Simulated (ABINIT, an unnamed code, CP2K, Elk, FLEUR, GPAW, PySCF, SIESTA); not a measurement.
**Si (Fd-3m, 2 atoms in the cell) computed with different codes at matched settings**

Self-consistent single point.

```
CELL_PARAMETERS angstrom
      0.00000     2.71550     2.71550
      2.71550     0.00000     2.71550
      2.71550     2.71550     0.00000
ATOMIC_POSITIONS crystal
  Si 0.00000 0.00000 0.00000
  Si 0.25000 0.25000 0.25000
```

Shared settings, as the unnamed code writes them: kpoints.mp_grid.grid = 7 7 7; scf.occupations.method = fermi_dirac; scf.occupations.width = 0.01 eV. Potentials and cutoffs stand in the table.

```tsv
code	model	pressure (GPa)	gap on the mesh (eV)	cutoff
GPAW	PBEsol, GPAW PAW datasets PBEsol (made by gpaw-setup)	0.41	0.460	600 eV
ABINIT	PBEsol, PAW (JTH v2.0 PBE PAW, files made for PBE)	0.15	0.467	20 Ha
Elk	PBEsol, all-electron FP-LAPW, Elk's shipped species files, APW+lo basis with extra local orbitals	–	0.463	rgkmax 8
CP2K	PBEsol, GPW, DZVP-MOLOPT-SR-GTH basis, GTH-PBE potentials (GTH_POTENTIALS)	1.12	0.496	grid 400 Ry
unnamed code	PBEsol, default PAW files made with PBE	0.13	0.460	default
SIESTA	GGA PBEsol, numerical atomic orbitals TZP, PseudoDojo PBEsol standard norm-conserving potentials (rewritten from UPF to PSML)	0.76	0.424	grid 350 Ry
FLEUR	PBEsol, all-electron FLAPW (FLEUR), scalar-relativistic valence	–	0.464	Kmax 3.9 1/bohr
PySCF	PBESOL, Gaussian basis gth-dzvp-molopt-sr, GTH pseudopotentials gth-pbe, FFT density fitting with multigrid	–	0.496	grid 50 Ha
```

A dash marks a value that a program does not give, or that is left out as unsure.

Gaps are read on the mesh.

The spread over the programs that give each value: pressure within 0.99 GPa; gap on the mesh within 0.072 eV.

CP2K, SIESTA and PySCF use small atom-centred bases, whose incompleteness enters pressures, forces and empty levels differently from a plane-wave cutoff. Elk and FLEUR treat all electrons, but the usual bases taken here (sphere radii, linearisation, local orbitals, empty states) were not tested for convergence, so the values are no reference for the others. The unnamed code's pressure is given at a fixed set of plane waves, as the other plane-wave codes print theirs.

The starting cell has typed, rounded lattice constants, without a prior relaxation at this level.

Keys are those of the unnamed code.
